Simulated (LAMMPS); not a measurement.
Liquid Si at 2190 K and zero pressure, started from the melt, with several potentials, in cells of their own sizes.

Interatomic potentials used:
- MEAM AlSiMgCuFe.meam: classical MD, pair style meam, file AlSiMgCuFe.meam (LAMMPS); Jelinek, Groh, Horstemeyer, Houze, Kim, Wagner, Moitra and Baskes, Phys Rev B, 85, 245102 (2012)
- MEAM Si_1.meam.spline: classical MD, pair style meam/spline, file Si_1.meam.spline (LAMMPS); Lenosky, Sadigh, Alonso, Bulatov, de la Rubia, Kim, Voter and Kress, Modell Simul Mater Sci Eng, 8, 825 (2000)
- MEAM Si_2.meam.spline: classical MD, pair style meam/spline, file Si_2.meam.spline (LAMMPS); Du, Lenosky, Hennig, Goedecker, Wilkins, Phys Stat Sol, 248, 2050 (2011)
- MEAM library.meam-Si: classical MD, pair style meam, file library.meam (library.meam-Si) (LAMMPS); Baskes, Phys Rev B, 46, 2727-2742 (1992)
- Si.edip: classical MD, pair style edip, file Si.edip (LAMMPS); Justo, Bazant, Kaxiras, Bulatov and Yip, Phys Rev B, 58, 2539 (1998)
- Si.sw: classical MD, pair style sw, file Si.sw (LAMMPS); Stillinger and Weber,  Phys Rev B, 31, 5262, (1985)
- Si.tersoff.mod: classical MD, pair style tersoff/mod, file Si.tersoff.mod (LAMMPS); Kumagai, Izumi, Hara and Sakai, Comp Mat Sci, 39, 457 (2007)
- Si.tersoff.modc: classical MD, pair style tersoff/mod/c, file Si.tersoff.modc (LAMMPS)
- SiCGe.tersoff-Si(D)-Ge: classical MD, pair style tersoff, file SiCGe.tersoff (SiCGe.tersoff-Si(D)-Ge) (LAMMPS); Tersoff, Phys Rev B, 39, 5566 (1989)
- SiC_1994.tersoff: classical MD, pair style tersoff, file SiC_1994.tersoff (LAMMPS); Tersoff, Phys Rev B, 49, 16349 (1994)
- SiC_Erhart-Albe.tersoff: classical MD, pair style tersoff, file SiC_Erhart-Albe.tersoff (LAMMPS); Erhart and Albe, Phys Rev B, 71, 035211 (2005)

| potential | state | volume | first peak of g(r) | coordination number | self-diffusion coefficient of Si (not corrected for cell size) | mean frequency of the atoms' velocity spectrum (diffusive motion included) | rough cost (ms per atom and simulated ps) |
|---|---|---|---|---|---|---|---|
| Si.edip | liquid | 21.15 ± 0.01 Å³/atom | 2.46 Å, height 3.3 | 4.62 (counted to 2.90 Å) | (1.27 ± 0.02) × 10^-4 cm²/s | 8.6 THz | 1 to 3 |
| MEAM AlSiMgCuFe.meam | liquid | 21.55 ± 0.01 Å³/atom | 2.64 Å, height 2.5 | 7.29 (counted to 3.38 Å) | (1.60 ± 0.06) × 10^-4 cm²/s | 8.0 THz | 3 to 10 |
| MEAM Si_1.meam.spline | liquid | 15.728 ± 0.005 Å³/atom | 2.39 Å, height 2.3 | 7.81 (counted to 3.14 Å) | (1.91 ± 0.09) × 10^-4 cm²/s | 6.9 THz | 3 to 10 |
| MEAM Si_2.meam.spline | liquid | 18.41 ± 0.01 Å³/atom | 2.39 Å, height 2.2 | 6.14 (counted to 3.10 Å) | (2.06 ± 0.04) × 10^-4 cm²/s | 6.3 THz | 10 to 30 |
| MEAM library.meam-Si | liquid | 20.806 ± 0.009 Å³/atom | 2.64 Å, height 2.3 | 7.23 (counted to 3.34 Å) | (7.16 ± 0.05) × 10^-5 cm²/s | 9.5 THz | 1 to 3 |
| Si.sw | liquid | 19.123 ± 0.006 Å³/atom | 2.52 Å, height 2.1 | 8.5 (counted to 3.46 Å) | (1.36 ± 0.02) × 10^-4 cm²/s | 8.3 THz | 3 to 10 |
| Si.tersoff.mod | liquid | 18.23 ± 0.01 Å³/atom | 2.43 Å, height 2.3 | 6.27 (counted to 3.10 Å) | (1.678 ± 0.003) × 10^-4 cm²/s | 7.7 THz | 10 to 30 |
| Si.tersoff.modc | liquid | 19.62 ± 0.01 Å³/atom | 2.40 Å, height 2.9 | 4.54 (counted to 2.90 Å) | (5.04 ± 0.08) × 10^-5 cm²/s | 9.4 THz | 3 to 10 |
| SiCGe.tersoff-Si(D)-Ge | liquid | 20.69 ± 0.03 Å³/atom | 2.40 Å, height 2.9 | 4.24 (counted to 2.90 Å) | (4.5 ± 0.1) × 10^-6 cm²/s | 10.5 THz | 3 to 10 |
| SiC_1994.tersoff | liquid | 20.67 ± 0.02 Å³/atom | 2.41 Å, height 2.9 | 4.26 (counted to 2.90 Å) | (5.2 ± 0.2) × 10^-6 cm²/s | 10.4 THz | 3 to 10 |
| SiC_Erhart-Albe.tersoff | liquid | 20.38 ± 0.02 Å³/atom | 2.41 Å, height 2.9 | 4.36 (counted to 2.90 Å) | (1.79 ± 0.04) × 10^-5 cm²/s | 10.3 THz | 1 to 3 |

Costs are rough: whole-run CPU time with set-up and analysis, from shared machines, in bands a factor of about three wide.

Caution (rows MEAM Si_1.meam.spline; MEAM Si_2.meam.spline; MEAM library.meam-Si; Si.sw; SiCGe.tersoff-Si(D)-Ge; SiC_1994.tersoff): a run this short can hold a crystal over, or a liquid under, the potential's own melting point, which these runs don't give.

Caution: the potential MEAM library.meam-Si is a first-neighbour MEAM set with a 4 Å cutoff, used here without a parameter file and away from the static properties it was fitted to.

Caution (row SiCGe.tersoff-Si(D)-Ge): enthalpy drifts during the constant-pressure average: a transition or slow ageing; fluctuation values are void.

Caution (row SiC_Erhart-Albe.tersoff): this liquid lies under the melting point of about 2580 K that SiC_Erhart-Albe.tersoff gives, so it is undercooled.

States go by the mean squared displacement: a species diffuses where it passes 1.5 Å², still rises and gives D over 1e-6 cm²/s; a crystal has left its structure where atoms lie 0.35 Å off their sites on average or a cubic box changes its shape by 3 %, or the axial ratios of another lie 8 % off the starting cell's, which the potential's own relaxation can also do.

Errors of D are the spread over four groups of atoms in one short run; a floor of about 5 %, a picked value, is safer.

Errors shown are sampling errors alone. SiCGe.tersoff-Si(D)-Ge and SiC_1994.tersoff hold the same parameters for pure silicon, so the differences between their rows are scatter and slow ageing between runs, not an effect of the potential.
